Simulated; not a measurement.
Run on GaSe (P6_3/mmc, 8 atoms in the cell): zone-centre phonon calculation.

Level of theory: PBE (plane waves, PAW).

```
CELL_PARAMETERS angstrom
      3.81030     0.00000     0.00000
     -1.90515     3.29981     0.00000
      0.00000     0.00000    16.69087
ATOMIC_POSITIONS crystal
  Ga 0.33333 0.66667 0.17614
  Ga 0.66667 0.33333 0.82386
  Ga 0.66667 0.33333 0.67614
  Ga 0.33333 0.66667 0.32386
  Se 0.33333 0.66667 0.60613
  Se 0.66667 0.33333 0.39387
  Se 0.66667 0.33333 0.10613
  Se 0.33333 0.66667 0.89387
```

Reference input (self-consistent single point, DFT, PBE, plane waves, default PAW files): basis.ecutwfc = 30.9 Ry; kpoints.mp_grid.grid = 5 5 1; hamiltonian.xc = pbe; hamiltonian.pseudopotentials = {kind: paw} (the program's default PAW files); scf.occupations.method = fixed. This run's input differs from it in these lines:

```diff
@@ -23,6 +23,7 @@
   occupations: { method: fixed }
-output:
-  forces: true
-  eigenvalues: true
-  stress: true
+  convergence: { dr2_threshold: 1.0e-04 eV }
+phonons:
+  method: dfpt
+  dielectric: true
+  rigid_motions: translations
```

Output (repeated stretches shortened):

```
SCF iter   1: F=—  HF=-37013.051107 eV  |F-HF|=—  |Δ(HF+E_count)|=         —  Δρ=1.29e-3  dr2=2.27e-3  ethr=1.77e-3  ⟨swp⟩=4.9  Hψ=1922  notcnv=0  defer=84
all-band conjugate gradients solve this SCF's bands
preconditioner: auto → Resta (q_TF=auto, 2.472 Å⁻¹)
SCF iter   2: F=—  HF=-37013.048019 eV  |F-HF|=—  |Δ(HF+E_count)|=   3.09e-3  Δρ=7.04e-4  dr2=7.39e-4  ethr=1.95e-6  ⟨swp⟩=2.0  Hψ=1269  notcnv=0  defer=90
   [... lines left out ...]
SCF iter   4: F=—  HF=-37013.048318 eV  |F-HF|=—  |Δ(HF+E_count)|=   1.60e-4  Δρ=9.99e-5  dr2=1.42e-5  ethr=1.47e-7  ⟨swp⟩=2.0  Hψ=738  notcnv=0  defer=90
iter 5 did not close the SCF: its close was put off for the readings that it lacked (scf_convergence_deferred on its scf_iter line)
SCF iter   5: F=-37013.048328 eV  HF=-37013.048325 eV  |F-HF|=2.72e-6  |Δ(HF+E_count)|=   7.22e-6  Δρ=4.23e-5  dr2=3.99e-6  ethr=1.22e-8  ⟨swp⟩=2.0  Hψ=1082  notcnv=0  defer=90
SCF iter   6: F=-37013.048331 eV  HF=-37013.048330 eV  |F-HF|=1.85e-7  |Δ(HF+E_count)|=   5.14e-6  Δρ=1.41e-5  dr2=4.16e-7  ethr=3.44e-9  ⟨swp⟩=12.1  Hψ=5068  notcnv=0
SCF 1 converged in 6 iterations: F = -37013.048331 eV  dr2 = 4.16e-7
DFPT response loops at q = (0, 0, 0) (fractional): preconditioner auto → Resta (q_TF=auto, 2.472 Å⁻¹)  ε∞=8.0 (no band partly filled) …
DFPT response loops at Γ: preconditioner auto → Resta (q_TF=auto, 2.472 Å⁻¹)  ε∞=8.0 (no band partly filled) …
── the response to a field inside a basis, on 14×14×4 k-points: an SCF that follows is theirs, and a resumed run solves both again ──
Crystal: 8 atoms, lattice volume = 209.859 Å³
   [... lines left out ...]
WARN: field response: inside a basis, on 14×14×4 points, no mesh in reach settles it …
Free energy (F): -37013.048331 eV
Fermi energy:    6.375381 eV
   [... lines left out ...]
         11.22      2             0.0000
         23.80      1             0.0000
         54.20      2             0.0000
   [... 12 lines left out ...]
  optical modes at Γ + LO–TO along q̂ = [0.0000, 0.0000, 1.0000]:
      ω (cm⁻¹)  modes    IR ((D/Å)²/amu)
         11.22      2             0.0000
         23.80      1             0.0000
         54.20      2             0.0000
   [... 11 lines left out ...]
```

The run's two self-consistent loops took 12 iterations in all.  The full log also holds: “iter 5 did not close the SCF: its close was put off for the readings that it lacked (scf_convergence_deferred on its scf_iter line)”.

Summary of the result:
| Property | Value |
|---|---|
| Free energy E − TS (on the zero of these files) | -37013.0483 eV |
| Top of the valence band (on the code's own zero) | 6.38 eV |
| Gap on the k-point mesh | 0.93 eV |
| Zone-centre frequencies (cm⁻¹; negative means imaginary) | 0, 0, 0, 11, 11, 24, 54, 54, 55, 55, 121, 124, 195, 195, 195, 195, 201, 201, 201, 201, 229, 235, 294, 294 |
| ε∞ on 14×14×4 k-points, not yet converged with the mesh (xx, yy, zz) | 7.97, 7.97, 5.67 |
| Born charges on the same 14×14×4 k-points (mean of the diagonal, e) | Ga 1.77, Ga 1.77, Ga 1.77, Ga 1.77, Se -1.77, Se -1.77, Se -1.77, Se -1.77 |

The starting cell comes from a database of computed structures (which also holds hypothetical and non-ambient phases and stackings), without a prior relaxation at this level. Its lattice was rescaled by a random factor within 2.5 % of one. The frequencies listed for the zone centre hold no LO-TO term.

Cost on one core of a shared machine: roughly 5 min.

Keys are those of the program.
